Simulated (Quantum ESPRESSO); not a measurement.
Input and output of a relaxation of the atoms for FeAl (P1, 2 atoms in the cell) (Quantum ESPRESSO).

Method: PBE, PSlibrary PAW (PBE) pseudopotentials (plane waves; Quantum ESPRESSO 7.5).

The input file:

```fortran
&control
 calculation = 'relax'
 prefix = 'FeAl'
 outdir = './tmp'
 pseudo_dir = './'
/
&system
 ibrav = 0
 celldm(1) = 5.49910302
 nat = 2
 ntyp = 2
 ecutwfc = 55
 ecutrho = 330
 occupations = 'smearing'
 smearing = 'gaussian'
 degauss = 0.019992
/
&electrons
 conv_thr = 1.0e-11
/
&ions
 ion_dynamics = 'bfgs'
/
ATOMIC_SPECIES
Al    26.9815  Al.pbe-n-kjpaw_psl.1.0.0.UPF
Fe    55.8450  Fe.pbe-n-kjpaw_psl.1.0.0.UPF
CELL_PARAMETERS alat
   1.00000000     0.00000000     0.00000000
   0.00000000     1.00000000     0.00000000
   0.00000000     0.00000000     1.00000000
ATOMIC_POSITIONS crystal
Al    0.51674400    0.48938300    0.49330300
Fe   -0.01674400    0.01061700    0.00669700
K_POINTS automatic
9 9 9  1 1 1
```

Output (repeated stretches shortened):

```
     Self-consistent Calculation

     iteration #  1     ecut=    55.00 Ry     beta= 0.70

     Threshold (ethr) on eigenvalues was too large:
     Diagonalizing with lowered threshold

     total energy              =    -181.27827261 Ry
     estimated scf accuracy    <       0.06737848 Ry

     iteration #  2     ecut=    55.00 Ry     beta= 0.70

     total energy              =    -181.21680560 Ry
     estimated scf accuracy    <       0.66935945 Ry

     iteration #  3     ecut=    55.00 Ry     beta= 0.70

     total energy              =    -181.30773806 Ry
     estimated scf accuracy    <       0.00870041 Ry

   [... 7 blocks of this kind left out ...]

     iteration # 11     ecut=    55.00 Ry     beta= 0.70

     total energy              =    -181.30878558 Ry
     estimated scf accuracy    <          2.4E-11 Ry

     iteration # 12     ecut=    55.00 Ry     beta= 0.70
     End of self-consistent calculation

     Number of k-points >= 100: set verbosity='high' to print the bands.

     the Fermi energy is    10.9036 ev

!    total energy              =    -181.30878558 Ry
     estimated scf accuracy    <          6.1E-13 Ry
     smearing contrib. (-TS)   =      -0.00827939 Ry
     internal energy E=F+TS    =    -181.30050619 Ry

     convergence has been achieved in  12 iterations

     Forces acting on atoms (cartesian axes, Ry/au):

     atom    1 type  1   force =    -0.02723532    0.01757394    0.01116565
     atom    2 type  2   force =     0.02723532   -0.01757394   -0.01116565

     Total force =     0.048483     Total SCF correction =     0.000001

     BFGS Geometry Optimization
     Energy error            =      2.4E-03 Ry
     Gradient error          =      2.7E-02 Ry/Bohr

   [... lines left out ...]
     the Fermi energy is    10.9118 ev
!    total energy              =    -181.31269247 Ry
     Total force =     0.000053     Total SCF correction =     0.000000
     bfgs converged in   5 scf cycles and   4 bfgs steps
   [... lines left out ...]
     (criteria: energy <  1.0E-04 Ry, force <  1.0E-03 Ry/Bohr)

     End of BFGS Geometry Optimization

     Final energy             =    -181.3126924744 Ry

     File ./tmp/FeAl.bfgs deleted, as requested
Begin final coordinates

ATOMIC_POSITIONS (crystal)
Al               0.5000135555        0.5000130197        0.5000135985
Fe              -0.0000135555       -0.0000130197       -0.0000135985
End final coordinates

   JOB DONE.
```

The run converged.  The full log also holds: “c_bands:  2 eigenvalues not converged”.

Summary of the result:
```
Item                                          Value
------------------------------------  -------------
Free energy E − TS                    -2466.8849 eV
Fermi level (on the code's own zero)       10.91 eV
Relaxation steps                                  4
```

The starting cell has typed, rounded lattice constants, without a prior relaxation at this level. Its atoms were displaced at random from the sites of space group no. 221. For this run, on top of that: atoms moved at random. Spin polarisation is off.

Cost on one core of a shared machine: roughly 5 min.
